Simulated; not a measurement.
## A computed series for MgSe: pressure series

The reference is MgSe in the rock salt structure (space group Fm-3m, No. 225; a = 5.472 Å).

Cell and atoms are relaxed at each pressure.

Computed with r2SCAN, scalar-relativistic without spin-orbit coupling.

Candidates:
(a) pressure 30 GPa
(b) pressure 0.9 GPa
(c) pressure 22.5 GPa

For the base:

| Property | Value |
|---|---|
| Band gap | 2.48 eV |

Q: Order them by band gap, highest first.

A: (a) pressure 30 GPa (2.91 eV), (c) pressure 22.5 GPa (2.84 eV), (b) pressure 0.9 GPa (2.50 eV)

Load acts through the strain it causes; cell and atoms are relaxed under it. No phonon test of stability was made. Competing high-pressure phases were not computed.
